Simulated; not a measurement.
**La2O3 (P-3m1, No. 164, 15 atoms in the cell; start mp-557691)**

Level of theory: r²SCAN+rVV10 (PAW).

Run with plane-wave cutoff 560 eV, 10×10×4 k mesh (along the axes of the cell as run), Fermi–Dirac smearing 0.01 eV, scalar-relativistic PAW data made under PBE.

Cell (relaxed at this level):

```cif
data_La6O9
_chemical_formula_sum 'La6 O9'
_space_group_name_H-M_alt 'P 1'
_space_group_IT_number 1
_cell_length_a 7.23406
_cell_length_b 7.23406
_cell_length_c 9.12127
_cell_angle_alpha 102.021
_cell_angle_beta 102.021
_cell_angle_gamma 31.510
loop_
_space_group_symop_operation_xyz
  'x, y, z'
loop_
_atom_site_label
_atom_site_type_symbol
_atom_site_fract_x
_atom_site_fract_y
_atom_site_fract_z
_atom_site_occupancy
La1 La 0.30719 0.30719 0.85947 1
La2 La 0.69281 0.69281 0.14053 1
La3 La 0.64053 0.64053 0.52613 1
La4 La 0.35947 0.35947 0.47387 1
La5 La 0.02614 0.02614 0.80720 1
La6 La 0.97386 0.97386 0.19280 1
O1 O 0.16004 0.16004 0.67330 1
O2 O 0.83996 0.83996 0.32670 1
O3 O 0.16666 0.16666 0.33333 1
O4 O 0.83334 0.83334 0.66667 1
O5 O 0.50664 0.50664 0.66003 1
O6 O 0.49336 0.49336 0.33997 1
O7 O 0.17330 0.17330 0.99336 1
O8 O 0.82670 0.82670 0.00664 1
O9 O 0.50000 0.50000 0.00000 1
```

For La2O3 (P-3m1, No. 164, 15 atoms in the cell; start mp-557691), the band gap is 4.17 eV, the smallest direct gap on the k points sampled is 4.29 eV and the Γ–Γ gap is 4.76 eV.

The cell as run holds three primitive cells of five atoms each, so its bands are folded: the direct and Γ–Γ gaps are those of this larger cell, and can be smaller than the primitive cell's.

Spin–orbit coupling is not included.

The computed numbers hold no vibrational or temperature effects.

It cost around 5 core-minutes (rough) of CPU time.

A start named mp-… is a Materials Project structure, which need not be a measured phase.
